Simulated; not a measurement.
## What isotropic strain −1.80 % does to SrTiO3

The reference is SrTiO3 in the cubic perovskite structure (space group Pm-3m, No. 221; a = 3.8911 Å).

One thing is altered: the cell is scaled by 0.9820 in all directions; the atoms relax in the strained cell.

The values are results of plane-wave PAW DFT at the PBEsol level (unnamed code 420 eV), spin-orbit coupling left out, not measurements. Settings: 9×9×9 k-points, 0.05 eV Fermi–Dirac smearing.

Space group: Pm-3m (No. 221) (base Pm-3m (No. 221))
Shortest interatomic distance: 1.911 Å (base 1.946 Å)
Energy relative to the base (free energy F): +21 meV/atom
Band gap: 1.95 eV (an upper bound: an edge found on the path is not a true extremum; the changed cell) (base 1.85 eV)

Whether these cells are dynamically stable was not tested. All final runs are without spin polarisation. Many cubic perovskites are stable only at high temperature; tilts and polar distortions were not tested.
